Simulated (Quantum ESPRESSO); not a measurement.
# σxx against uniaxial strain in zinc-blende BN (space group 216): C11 (Quantum ESPRESSO, LDA)

```
CELL_PARAMETERS angstrom
      0.00000     1.79252     1.79252
      1.76563     0.00000     1.79252
      1.76563     1.79252     0.00000
ATOMIC_POSITIONS crystal
  B  0.00000 0.00000 0.00000
  N  0.75000 0.75000 0.75000
```

Method: LDA (PZ), GBRV 1.5 ultrasoft (LDA) pseudopotentials (plane waves; Quantum ESPRESSO). Settings: ecutwfc = 52 Ry; ecutrho = 260 Ry; occupations = smearing; smearing = fermi-dirac; degauss = 0.000734986 Ry; potentials = {B: b_lda_v1.4.uspp.F.UPF, N: n_lda_v1.2.uspp.F.UPF}; K_POINTS = automatic 18 18 18 0 0 0; conv_thr = 1e-10 Ry; mixing_beta = 0.5. The cell above is the first row's. The rows stretch one cube axis (x) by the strain ε and hold the other two. Stress is positive in tension. In all rows fractional positions and the k mesh are held.

```csv
ε (%),σxx (GPa)
-1.5,-12.09
-1.0,-7.88
-0.5,-3.71
0.0,0.40
0.5,4.48
1.0,8.50
1.5,12.48
2.0,?
```

Taking a parabola for σxx over the 7 complete rows: Least squares gives σxx = 0.405 + 8.1900·ε - 0.0933·ε². Residuals (row less fit): 0.000, -0.002, 0.003, -0.005, 0.003, -0.002, 0.000; standard error 0.004 (degrees of freedom: 4). The slope at ε = 0, 8.1900 GPa per cent, gives C11 ≈ 100 × 8.1900 = 819 GPa, for the static lattice.

Question: Predict the withheld σxx at ε = 2.0 from the fit, and compare with the calculation.

Answer: σxx = 0.405 + 8.1900 × 2.0 - 0.0933 × 2.0² = 16.412 GPa. The calculation gives 16.42 GPa, 0.008 GPa above the prediction (under 0.05 % of the range of σxx in the table). The row lies outside the fitted rows, so this is an extrapolation. From the scatter of the fitted rows alone, a prediction at this place has a standard error of 0.007 GPa, so the miss is 1.2 times that.

Carrying the step between the two nearest rows on in a straight line would have given 16.46, off by 0.04; series whose last step already gives the withheld value aren't shown. The reference cell has the volume at which an earlier scan in this program and functional put its minimum by a fit. The runs keep the symmetry of the cell, so they don't test it for distortions. The unstrained cell stands at a pressure of -0.40 GPa, and the constants belong to that pressure. By symmetry this strain leaves no force on the atoms; the largest in the rows is 0.000 eV/Å. Cutoffs and mesh are single choices, not tested for convergence of this quantity. Series with a scatter that would blur these digits, or in which a gap closes, are not shown. Strain series were run only where this level's volume lies within 10 % of a first guess from the measured size.
